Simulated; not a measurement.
## Thickness series in CdS

The parent structure is CdS in the wurtzite structure (space group P6_3mc, No. 186; a = 4.196 Å, c = 6.830 Å). Axes: x lies along a and z along c of the hexagonal cell.

Free-standing slabs (4 atom(s) a layer) normal to the y axis with 15 Å of vacuum; in-plane cell held at bulk.

Calculations: unnamed code, PBE, PAW, cutoff 420 eV, no spin-orbit coupling.

Notes on the quantities. excess energy per area of both faces: slab less bulk energy over the cell's area: twice a surface energy.

| change | band gap | excess energy per area of both faces | change of the spacing d12 from its bulk value of 1.211 Å | change of the spacing d23 from its bulk value of 2.423 Å |
|---|---|---|---|---|
| base | 1.11 eV | – | – | – |
| 1 layer | 1.97 eV | – | – | – |
| 2 layers | 1.61 eV | 0.62 J/m² | -21.8 % | +5.2 % |
| 3 layers | 1.45 eV | 0.64 J/m² | -20.4 % | +2.8 % |
| 4 layers | 1.36 eV | 0.65 J/m² | -20.1 % | +2.6 % |

Slab and bulk use different k-meshes, which limits the precision of the excess energy. No phonon test of stability was made.
